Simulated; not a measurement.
**CdSe: biaxial strain −2.50 %, plane normal [001], relaxed out of plane**

The reference is CdSe in the zinc blende structure (space group F-43m, No. 216; a = 6.1964 Å). Axes: x, y, z lie along the cube axes.

Now apply this change: biaxial strain −2.50 %, plane normal [001], relaxed out of plane (Cartesian); in-plane vectors clamped, the third vector and the atoms free.

Method: Kohn–Sham DFT with the PBE functional, run with PAW and 420 eV plane waves, spin-orbit coupling left out. Γ-centred 9×9×9 mesh, Fermi–Dirac width 0.05 eV.

| quantity | base | changed | shift |
|---|---|---|---|
| volume per atom | 29.74 Å³ | 29.22 Å³ | -0.52 Å³ |
| space group | F-43m (No. 216) | I-4m2 (No. 119) | – |
| shortest interatomic distance | 268.3 pm | 266.9 pm | -1.4 pm |
| energy relative to the base (free energy F) | 0 meV/atom | +5.1 meV/atom | +5.1 meV/atom |
| pressure (mean of the normal stresses, compression positive) | -0.01 GPa | 0.74 GPa | +0.75 GPa |
| band gap | 0.49 eV | 0.46 eV | -0.038 eV |
| gap character | direct at Γ | direct at Γ | – |
| electron mass | 0.052 mₑ (at Γ) | 0.062 mₑ out of plane, 0.049 mₑ in plane (at Γ) | – |
| valence-band top at Γ (three highest levels, from the VBM) | 0.00, 0.00, 0.00 eV | 0.00, 0.00, -0.20 eV | – |
| out-of-plane strain | – | +3.36 % | – |
| ratio −ε⊥/ε∥ | – | 1.34 | – |

Cost of the whole job for the changed cell (relaxation, final SCF and bands): roughly 40 core-seconds.

Effective masses come from finite differences of ±0.01 Å⁻¹. No phonon test of stability was made. k-point labels follow each cell's own Brillouin zone.
